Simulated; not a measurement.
## What Li interstitial (started 2.76 Å from the nearest host atom) does to Mg2Si

Consider a 24-atom supercell of Mg₂Si (space group Fm-3m, No. 225; a = 6.364 Å) at its relaxed geometry.

Perturbation: a neutral Li interstitial (started 2.76 Å from the nearest host atom), atoms relaxed at fixed cell, starting from a slightly rattled geometry.

Method: PBE (PAW, no spin-orbit coupling), earlier PAW set. Settings: 4×4×4 k-points, 0.01 eV Fermi–Dirac smearing.

The pressure goes from zero to 0.5 GPa and the gap of the supercell becomes zero (base: 0.22 eV). The total moment of the cell amounts to 0.0 μB and the largest displacement of a host atom from its site in the perfect cell is 0.09 Å. The final site of the added atom comes out as 6 Si at 3.14 Å (octahedral).

The magnetic state is the one reached from the starting moments; the real material's order can differ, and small cells can't hold many antiferromagnetic ones. The cell is small, so the values are those of an ordered compound at a high defect concentration; dilute-limit values will differ. A case with no gap was solved on a k-mesh chosen for an insulator, which is coarse for it. Seeded moments were not kept for Li interstitial (started 2.76 Å from the nearest host atom). The defect cell is spin-polarised and ends with 0.0 μB. The zero or small gap of Mg2Si can change with the level of theory.
